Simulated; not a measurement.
System: PbI2 (R-3m, No. 166, 6 atoms in the cell; start mp-540789). Method: r²SCAN+rVV10 (plane waves, PAW).

Run with plane-wave cutoff 500 eV, 10×10×10 k mesh, Fermi–Dirac smearing 0.05 eV, scalar-relativistic PAW data made under PBE.

Cell (relaxed at this level):

Space group R-3m, hexagonal axes (No. 166); a = b = 4.5589 Å, c = 42.4487 Å, α = β = 90.00°, γ = 120.00°

```tsv
atom	site	symmetry	x	y	z
Pb	3a	-3m	0.0000	0.0000	0.0000
Pb	3b	-3m	0.0000	0.0000	0.5000
I	6c	3m	0.0000	0.0000	0.1223
I	6c	3m	0.0000	0.0000	0.2890
```
(The calculation used a cell of 6 atoms; values per cell refer to that cell.)

Task: What does this level give for the band gap?

Result: 
- band gap: 2.60 eV (on the SCF k mesh)

Note: the relaxation could not lower the start's symmetry, so the cell can be a saddle point above a distorted one.

Spin–orbit coupling is not included; with these elements it can move the gap by several tenths of an eV or more.

The computed numbers hold no vibrational or temperature effects.

A start named mp-… is a Materials Project structure, which need not be a measured phase.
